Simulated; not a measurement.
# Effect of uniaxial stress, 0.5 GPa tension along x on PbS

The reference is PbS in the rock salt structure (space group Fm-3m, No. 225; a = 5.9028 Å). Axes: x, y, z lie along the cube axes.

Perturbation: uniaxial stress, 0.5 GPa tension along x, with the cell and atoms free to relax against it.

The values are results of plane-wave PAW DFT at the PBEsol level (unnamed code 420 eV), no spin-orbit coupling, earlier PAW set, not measurements. k-mesh 10×10×10 (Γ-centred); smearing 0.05 eV (Fermi–Dirac).

| quantity | base | changed | shift |
|---|---|---|---|
| volume per atom | 25.71 Å³ | 25.78 Å³ | +0.07 Å³ |
| space group | Fm-3m (No. 225) | I4/mmm (No. 139) | – |
| shortest interatomic distance | 2.951 Å | 2.950 Å | -0.001 Å |
| energy relative to the base (free energy F) | 0 meV/atom | +0.1 meV/atom | +0.1 meV/atom |
| band gap | 0.20 eV | 0.21 eV | +0.01 eV |
| gap character | direct at L | direct at N (L in the base's zone) | – |
| electron mass | 0.074 mₑ along k, 0.15 mₑ across (at L) | 0.076 mₑ along k, 0.15 mₑ across (at L) | – |
| valley order (the lowest conduction-band minima on the path, energy above the VBM, named in the base's zone) | L along ⟨111⟩ 0.20 eV; a point along ⟨110⟩, about 0.7 Å⁻¹ from Γ 1.15 eV | L along [111] 0.21 eV; a point along [011], about 0.7 Å⁻¹ from Γ 1.15 eV | – |
| strain response (xx, yy, zz) | – | (+0.36, −0.04, −0.04) % | – |

Final structure:

```yaml
crystal:
  lattice:
    - [0.00000, 2.95035, 2.95035]
    - [2.96190, 0.00000, 2.95035]
    - [2.96190, 2.95035, 0.00000]
  atoms:
    - { symbol: S, position: [0.00000, 0.00000, 0.00000] }
    - { symbol: Pb, position: [0.50000, 0.50000, 0.50000] }
```

Spin-orbit coupling, missing from the scalar runs, can matter with Pb. Effective masses come from finite differences of ±0.01 Å⁻¹. Along k means along the line from Γ to the band edge. Beyond what the load breaks, stability against distortions was not tested. The zero or small gap of PbS can change with the level of theory. Labels are those of the standard path for the cell's own space group.
